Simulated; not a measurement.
NiBi, response to strain

Consider NiBi in the NiAs type structure (space group P6_3/mmc, No. 194; a = 4.1087 Å, c = 5.1643 Å; not spin-polarised; a cell from a computed database, its experimental status unchecked; relaxed with 0.1 eV smearing). Axes: x lies along a and z along c of the hexagonal cell.

Strains are applied to the cell and any free atomic positions relax; under stress the whole cell relaxes.

Computed with plane-wave PAW DFT at the PBEsol level (unnamed code 420 eV), no spin-orbit coupling.

Notes on the quantities. energy relative to the base: free energy F; pressure: mean of the normal stresses, compression positive.

```tsv
case	shortest interatomic distance	energy relative to the base	pressure
base	2.582 Å	0 meV/atom	0.0 GPa
isotropic strain +1.08 %	2.610 Å	[?]	[?]
isotropic strain +1.83 %	2.629 Å	+18 meV/atom	-5.1 GPa
uniaxial strain ε_xx = +1.09 %	2.582 Å	+1.1 meV/atom	-1.1 GPa
uniaxial strain ε_yy = −5.29 %	2.582 Å	+28 meV/atom	6.6 GPa
uniaxial strain ε_yy = −0.80 %	2.582 Å	+0.6 meV/atom	0.9 GPa
uniaxial stress, 2 GPa compression along z	2.534 Å	+2.2 meV/atom	–
```

Some entries are withheld; estimate them.


- isotropic strain +1.08 %, energy relative to the base: +6.3 meV/atom
- isotropic strain +1.08 %, pressure: -3.2 GPa

Beyond what the load breaks, stability against distortions was not tested. Starting moments died away, wholly or in part, for the base; another magnetic solution may exist. The final runs are not spin-polarised.
